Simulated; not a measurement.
Take PbSe in the rock salt structure (space group Fm-3m, No. 225; a = 6.2178 Å) as the base. Axes: x, y, z lie along the cube axes.

Level of theory: PBE, PAW, 420 eV (spin-orbit coupling left out).

Strains are applied to the cell and any free atomic positions relax; under biaxial strain the out-of-plane vector relaxes too.

One change was made to it. Results:

```csv
quantity,base,after
shortest interatomic distance,3.109 Å,3.100 Å
"pressure (mean of the normal stresses, compression positive)",-0.1 kbar,3.9 kbar
smallest direct gap,0.43 eV,0.40 eV
```

**Question.** Which of these changes matches the shifts?
A) biaxial strain +0.42 %, plane normal [111], relaxed out of plane
B) biaxial strain −0.83 %, plane normal [111], relaxed out of plane
C) biaxial strain −1.67 %, plane normal [111], relaxed out of plane

**Answer.** B, biaxial strain −0.83 %, plane normal [111], relaxed out of plane. For comparison, the pressure in the other runs: biaxial strain −1.67 %, plane normal [111], relaxed out of plane gives 8.0 kbar; biaxial strain +0.42 %, plane normal [111], relaxed out of plane gives -1.9 kbar.

With Pb present, leaving out spin-orbit coupling can change the band edges. Whether these cells are dynamically stable was not tested.
